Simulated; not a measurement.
## Carrier properties of Si (P6_3/mmc)

Input:

```yaml
crystal:
  lattice:
    - [3.82497, 0.00000, 0.00000]
    - [-1.91248, 3.31252, 0.00000]
    - [0.00000, 0.00000, 6.32371]
  atoms:
    - { symbol: Si, position: [0.33333, 0.66667, 0.06299] }
    - { symbol: Si, position: [0.66667, 0.33333, 0.93701] }
    - { symbol: Si, position: [0.66667, 0.33333, 0.56299] }
    - { symbol: Si, position: [0.33333, 0.66667, 0.43701] }
```

Level of theory: PBEsol with spin-orbit coupling, rigid bands (plane waves, PAW). Cell: cell and atoms relaxed with PBEsol.

```yaml
band_gap: 0.28 eV
electron conductivity mass (300 K, dilute): 0.199 (x), 0.199 (y), 1.14 (z) mₑ
hole conductivity mass (300 K, dilute): 0.40 (x), 0.40 (y), 0.59 (z) mₑ
effective density of states N_c (300 K): 2.9e19 cm⁻³
effective density of states N_v (300 K): 8.5e18 cm⁻³
density_of_states_mass_electrons: 1.09 mₑ
density_of_states_mass_holes: 0.49 mₑ
Seebeck coefficient, n-type 1e19 cm⁻³, 300 K: -305 μV/K
Seebeck coefficient, p-type 1e19 cm⁻³, 300 K: 243 μV/K
best p-type power factor at 300 K for τ = 10 fs (best axis; densities from 1e16 to 1e21 cm⁻³ tried, whether or not they can be reached): 5.8 μW/(cm·K²) at 1e20 cm⁻³
```

Rigid bands; masses and Seebeck coefficients take one relaxation time τ for all states and one kind of carrier; polarons and phonon drag are left out.

Si (P6_3/mmc) is not the form stable at room temperature and pressure; it is a metastable, high-pressure, high- or low-temperature or hypothetical form.
